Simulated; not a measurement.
A self-consistent single point of LaCO (P1, 6 atoms in the cell) with the unnamed code.

Level of theory: LDA (PW92) with spin-orbit coupling, PAW files made with PBE (plane waves; the unnamed code).

```yaml
crystal:
  lattice:
    - [3.54557, -2.00557, 0.00000]
    - [3.54557, 2.00557, 0.00000]
    - [-0.68026, 0.00000, 7.33580]
  atoms:
    - { symbol: La, position: [0.29923, 0.31601, 0.28671] }
    - { symbol: La, position: [0.69129, 0.68242, 0.70034] }
    - { symbol: C, position: [0.00875, 0.07701, 0.93024] }
    - { symbol: C, position: [0.97652, 0.94698, 0.07711] }
    - { symbol: O, position: [0.68846, 0.63370, 0.37537] }
    - { symbol: O, position: [0.33576, 0.34388, 0.63024] }
```

Reference input (self-consistent single point, DFT, LDA (PW92), plane waves, PAW files made with PBE): kpoints.mp_grid.grid = 6 6 3; hamiltonian.xc = lda; hamiltonian.pseudopotentials = {kind: paw} (an earlier, softer set of the program's PAW files); scf.occupations.method = fixed. This run's input differs from it in these lines:

Unnamed-code input:
```diff
@@ -16,3 +16,6 @@
   xc: lda
-  pseudopotentials: { paw: { folder: ./paw }, kind: paw }
+  pseudopotentials: { paw: { folder: ./paw }, kind: paw_fr }
+magnetization:
+  noncollinear: true
+  spin_orbit: true
 scf:
```

Log, with long lists cut:

```
SCF iter   1: F=—  HF=-13767.896545 eV  |F-HF|=—  |Δ(HF+E_count)|=         —  Δρ=9.09e-2  dr2=1.02e1  dr2_m=0.00e0 (ungated)  ethr=3.10e-3  |M|=0.00e0 ∫|m|=0.00e0 μB  |m|>n=0.0e0 m-floor=0.0e0 τ_xc=0.0e0  β_m=0.30  ⟨swp⟩=4.0  Hψ=16371  notcnv=0  defer=444
all-band conjugate gradients solve this SCF's bands
preconditioner: auto → Resta (q_TF=auto, 2.344 Å⁻¹)
spin=Noncollinear: Resta preconditioning applied to the charge; magnetization (m_x, m_y, m_z) channels mix plain (no charge-response kernel on spin).
   [... lines left out ...]
SCF iter  10: F=—  HF=-13765.302658 eV  |F-HF|=—  |Δ(HF+E_count)|=   5.45e-7  Δρ=1.83e-5  dr2=4.59e-7  dr2_m=0.00e0 (ungated)  ethr=2.19e-8  |M|=0.00e0 ∫|m|=0.00e0 μB  |m|>n=0.0e0 m-floor=0.0e0 τ_xc=0.0e0  β_m=0.83  ⟨swp⟩=2.0  Hψ=3743  notcnv=0  defer=447
SCF iter  11: F=-13765.302658 eV  HF=-13765.302658 eV  |F-HF|=3.16e-8  |Δ(HF+E_count)|=   1.31e-7  Δρ=7.10e-6  dr2=5.47e-8  dr2_m=0.00e0 (ungated)  ethr=2.38e-10  |M|=0.00e0 ∫|m|=0.00e0 μB  |m|>n=0.0e0 m-floor=0.0e0 τ_xc=0.0e0  ⟨swp⟩=23.3  Hψ=22141  notcnv=0
SCF 1 converged in 11 iterations: F = -13765.302658 eV  dr2 = 5.47e-8
Magnetization: |M| = 0.0000 μB,  M = (+0.0000, +0.0000, +0.0000) μB
Absolute magnetization: 0.0000 μB (∫|m|)
  site 0: m = (+0.0000, +0.0000, +0.0000) μB, |m| = 0.0000 μB  (R = 0.93 Å)
  site 1: m = (+0.0000, +0.0000, +0.0000) μB, |m| = 0.0000 μB  (R = 0.96 Å)
  site 2: m = (+0.0000, +0.0000, +0.0000) μB, |m| = 0.0000 μB  (R = 0.53 Å)
  site 3: m = (+0.0000, +0.0000, +0.0000) μB, |m| = 0.0000 μB  (R = 0.53 Å)
  site 4: m = (+0.0000, +0.0000, +0.0000) μB, |m| = 0.0000 μB  (R = 0.93 Å)
  site 5: m = (+0.0000, +0.0000, +0.0000) μB, |m| = 0.0000 μB  (R = 0.96 Å)
Free energy (F): -13765.302658 eV
Internal energy: -13765.302658 eV  (E = F + TS)
E sigma→0 (E₀):  -13765.302658 eV
Fermi energy:    7.141251 eV
--- Forces (eV/Å), atoms counted from 1 ---
   [... lines left out ...]
  atom   6  O      0.43842434    -0.13221626    -0.70499342
--- Stress (GPa, compression-positive) ---
       -7.201956      -0.832122       1.600605
       -0.832122      -4.063204       0.002695
        1.600605       0.002695      -8.327271
  P = ⅓ Tr σ = -6.5308 GPa (-65.308 kbar)
  The stress holds the Pulay correction. Without it, at fixed plane waves, as pw.x and ABINIT print it: P = -6.8296 GPa
```

The run converged in 11 iterations. Against the reference run the pressure hardly changes (-6.52 to -6.53 GPa), the largest force moves little (2.381 to 2.379 eV/Å) and the gap on the mesh moves little (2.718 to 2.717 eV).

The starting cell comes from a database of computed structures (which also holds hypothetical and non-ambient phases and stackings), without a prior relaxation at this level. Its atoms were displaced at random from the sites of space group no. 12. With a pressure of about -7 GPa the cell is away from its equilibrium volume at this level. Forces in this geometry exceed 1 eV/Å. The unnamed code's pressure includes its estimate of the finite-basis (Pulay) stress.

Cost on one core of a shared machine: roughly 2 min.
